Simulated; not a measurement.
## AlN (R3m): band-edge transport data

Consider the following.

```xyz
2
Lattice="-0.0555 2.1457 2.1457 2.1457 -0.0555 2.1457 2.1457 2.1457 -0.0555" Properties=species:S:1:pos:R:3 pbc="T T T"
Al    -0.0089    -0.0089    -0.0089
N      1.0678     1.0678     1.0678
```

All values below come from PBE with spin-orbit coupling, rigid bands (plane waves, PAW). Condition of this run: uniaxial stress along [111] of 13.5 GPa (compression positive) (the target of the relaxation). Cell: cell and atoms relaxed with PBEsol, then loaded as said.

| Item | Value |
|---|---|
| band gap | 3.08 eV |
| electron conductivity mass (300 K, dilute; mean over directions) | 0.38 mₑ |
| hole conductivity mass (300 K, dilute; mean over directions, much lighter along [111] than across it) | 1.01 mₑ |
| effective density of states N_c (300 K) | 1.8e19 cm⁻³ |
| effective density of states N_v (300 K) | 6.2e19 cm⁻³ |
| density-of-states mass, electrons | 0.79 mₑ |
| density-of-states mass, holes | 1.82 mₑ |
| Seebeck coefficient, n-type 1e19 cm⁻³, 300 K | -269 μV/K |
| best n-type power factor at 300 K for τ = 10 fs (along the cubic axes x, y and z, which are equivalent here; densities from 1e16 to 1e21 cm⁻³ tried, whether or not they can be reached) | 7.7 μW/(cm·K²) at 1e20 cm⁻³ |
| Seebeck coefficient, p-type 1e19 cm⁻³, 300 K | 394 μV/K |

Rigid bands; masses and Seebeck coefficients take one relaxation time τ for all states and one kind of carrier; polarons and phonon drag are left out. Geometry: cell and atoms relaxed with PBEsol.

This is zincblende AlN (space group No. 216 without load), whose symmetry the stress along [111] lowers to R3m. The form stable at room temperature and pressure is wurtzite (No. 186).
